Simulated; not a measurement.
```
CELL_PARAMETERS angstrom
     13.00000     0.00000     0.00000
      0.00000    13.50000     0.00000
      0.00000     0.00000     5.62169
ATOMIC_POSITIONS crystal
  Te 0.56566 0.50000 0.00000
  Te 0.43255 0.57400 0.33333
  Te 0.43255 0.42600 0.66667
```

Levels: PBE+D3(BJ) (plane waves to 420 eV, PAW); PBE+D3(BJ) with spin-orbit coupling; r2SCAN (plane waves to 500 eV, PAW); the program with HSE06. Unmarked values and the geometry are of the first. Mesh 1×1×54. No spin polarisation, so a magnetic state wasn't tested. It repeats along c; a and b span vacuum. A model structure. Symmetry and one short period hold its shape; lower forms weren't sought. Pairing along the axis, which can open a gap, is among the distortions not tried. Values not marked SOC lack spin–orbit coupling. HSE06 ran on a 1×1×4 mesh and at PBE's edge points. Buckling under compression is shut out by symmetry and the short period.

Question: Say what this body is, and give its properties.

Answer: Single helical Te chain. An idealised model.
```
Quantity                                                                             Result
---------------------------------------------------------  --------------------------------
largest distance between nuclei across the axis                                      2.00 Å
PBE gap                                                    1.78 eV, direct at the zone edge
electron mass along the axis (PBE)                                                  0.59 mₑ
hole mass along the axis (PBE)                                                      0.26 mₑ
valence and conduction edges under the vacuum level (PBE)                  5.34 and 3.56 eV
PBE+SOC gap at this geometry                                                        1.56 eV
r2SCAN gap at this geometry                                                         2.05 eV
HSE06 gap at this geometry                                                          2.61 eV
axial stiffness dF/dε                                                                8.6 nN
```
